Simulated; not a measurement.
**What a series shows: Cu wires along [110]**

Levels: PBE (plane waves to 420 eV, PAW). Each body is periodic along its axis alone, with about 11 Å of vacuum beside it. Idealised models, cut from the bulk lattice. Each keeps the symmetry and period of its start, and lower forms weren't sought.

| atoms a period | period (Å) | width (Å) | energy over the bulk (meV/atom) | ideal conductance (e²/h) |
|---|---|---|---|---|
| 7 | 2.46 | 5.0 | 732 | 12 |
| 9 | 2.48 | 7.1 | 621 | 14 |
| 19 | 2.52 | 9.9 | 431 | – |

The energy over the bulk goes from 732 to 431 meV/atom as the share of surface atoms falls. Spread over a cylinder 2.5 Å wider than the nuclei (energy × atoms / period / circumference), it is a surface energy of 1.4 J/m² for the thinnest wire and 1.3 J/m² for the thickest; edges and the choice of radius enter both.

Modes grow with the section: 12 at 7 atoms a period and 14 at 9, or 4.2 and 3.9 for each atom per Å of length.
